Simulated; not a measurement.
The reference is Eu in the bcc (W type) structure (space group Im-3m, No. 229; a = 4.233 Å; ferromagnetic).

All numbers come from PBEsol (PAW; 420 eV plane waves; no spin-orbit coupling), earlier PAW set.

Before the change:

```
Property                 Result
-------------------  ----------
Density              6.65 g/cm³
Largest site moment     6.96 μB
```

Modification: a hydrostatic pressure of 3 GPa.

How does this affect the density and largest site moment?

The density rises by 1.033 g/cm³, from 6.65 g/cm³ to 7.69 g/cm³; the largest site moment falls by 0.056 μB (6.96 μB → 6.91 μB).

The magnetic state is the one reached from the starting moments; the real material's order can differ, and small cells can't hold many antiferromagnetic ones. The state of the 4f shell was not checked for lower solutions. Load acts through the strain it causes; cell and atoms are relaxed under it. Stability against distortions was not tested.
